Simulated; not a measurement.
CH4 on monolayer 1H MoS2, one in a 3x3 cell, energies for each (79.0 Å²). Energies are against CH4(g), without zero-point or thermal terms; each row is named by its start.

Host crystal: monolayer 1H MoS2, with a band gap (PBE, scalar-relativistic without spin-orbit coupling).

Level of theory: PBE with D3(BJ) dispersion (plane waves to 420 eV, PAW).

Model: 32-atom slab, 2x2x1 mesh, Fermi-Dirac 0.01 eV, dipole correction, 1 atoms held, the rest relaxed; each run with such symmetry as its start has; no spin, no spin-orbit, no U.

A negative adsorption energy means that the adsorbate is more stable on the surface than in its reference. Heights count from the host atoms within 0.3 Å of the top one.

```tsv
starting site	E_ads (eV)	height (Å)	nearest host atom (Å)	bonded to	change of the vacuum step (eV)	lateral drift (Å)
top S	-0.13	3.46	S 3.47	none within bonding distance	-0.02	0.0
over Mo at depth 1.6 Å	-0.15	3.33	S 3.80	none within bonding distance	-0.03	0.0
hollow S-S-S	-0.15	3.29	S 3.77	none within bonding distance	-0.03	0.0
bridge S-S (span 3.2 Å)	-0.15	3.30	S 3.58	none within bonding distance	-0.03	0.2
```
